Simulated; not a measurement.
Subject: the surface energy of the Al(111) slab, the mean of its two faces. Reaction: 10 Al (fcc) → cell A.

A: a slab of Al (fcc, Fm-3m) cut along (111), 10 atoms, hexagonal cell of 2.86 Å (7.1 Å²), symmetry P-3m1 within 0.02 Å, 21.0 Å thick under 16 Å of vacuum, in-plane vectors held at the crystal's; planes from bottom to top: Al × 10; all atoms within 0.5 Å of the crystal's sites, in a cell too small to show a reconstruction; spin state with PBE: run without spin.

Setting: static, neutral cells (PAW) whose structures rest at the PBE level. The program runs with its PAW set soft_1. Other levels take these structures. The lattices are those relaxed with PBE, so at other levels the solids can be strained, which adds to the spread. A dispersion term (D3(BJ), or D4 for r2SCAN) was computed beside these levels and is taken off wherever the name lacks it. Space groups of crystals are read within 0.01 Å.

Measured surface energy, not of this face alone: 1.14 J/m² (liquid surface tension extrapolated to 0 K by a phenomenological method; average over faces; as tabulated in Patra and co-workers, 2017, arXiv:1702.08515). It is no value for one ideal face, so it sets the scale and ranks no level.

Problem. What do the levels (PBE, LDA, PBEsol, RPBE, r2SCAN) give beside the measured value?

Solution. 
```
Functional  computed (J/m²)  computed less measured
----------  ---------------  ----------------------
PBE                    0.80                   -0.34
LDA                    0.96                   -0.18
PBEsol                 0.94                   -0.20
RPBE                   0.72                   -0.42
r2SCAN                 0.91                   -0.23
```

The levels shown span 0.24 J/m², from RPBE (0.72) to LDA (0.96).
